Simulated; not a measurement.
Functionals side by side, with their cost (level): LaBr3 (P6_3/m, 8 atoms in the cell)

Cell: a = 7.9597 Å, b = 7.9597 Å, c = 4.4576 Å, α = 90.00°, β = 90.00°, γ = 120.00°.

Program: an electronic-structure code, default PAW files made with PBE; each row names its functional.

Base settings: basis.ecutwfc = 420 eV; kpoints.mp_grid.grid = 2 2 3; hamiltonian.xc = hse06; hamiltonian.pseudopotentials = {kind: paw} (the program's default PAW files); scf.occupations.method = gaussian; scf.occupations.width = 0.01 eV.

Differences are taken from HSE06, a reference of convenience: it is no measurement, and no ranking of the functionals follows.

Core times come from one kind of shared machine and are given to one figure; runs under 30 s give none.

The starting cell comes from a database of computed structures (which also holds hypothetical and non-ambient phases and stackings), without a prior relaxation at this level. Its lattice was rescaled by a random factor within 2.5 % of one. The program's pressure includes its estimate of the finite-basis (Pulay) stress.

| level | gap on the mesh less reference (eV) | pressure less reference (GPa) | largest difference in the force on any atom (eV/Å) | core time / reference (rough) |
|---|---|---|---|---|
| PBEsol | -1.522 | -1.90 | 0.092 | – |
| PBE0 | 0.728 | 0.00 | 0.005 | 1 |
| HSE06 | 0.000 | 0.00 | 0.000 | 1 |

PBEsol ran in under 30 s, against roughly 200 s for HSE06.

Keys are those of the program.
